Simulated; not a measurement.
```
CuCl
1.0
    0.00000     2.67600     2.67600
    2.67600     0.00000     2.67600
    2.67600     2.67600     0.00000
Cu Cl
1 1
Direct
  0.00000   0.00000   0.00000
  0.25000   0.25000   0.25000
```

Level of theory: PBEsol, rigid bands (plane waves, PAW, scalar-relativistic). Condition of this run: hydrostatic pressure -2 GPa (the target of the relaxation). Geometry: cell and atoms relaxed with PBEsol, then loaded as said.

Predict the electron conductivity mass (n e² τ/σ) at 300 K and light doping, by direction if it differs.

0.23 mₑ.

And the band gap?

0.49 eV at this level; semilocal functionals usually fall short of the measured gap.

Rigid bands, one relaxation time for all states, no polarons. Spin-orbit coupling is left out; where it splits the top of the valence band it changes the hole mass and lowers the gap.
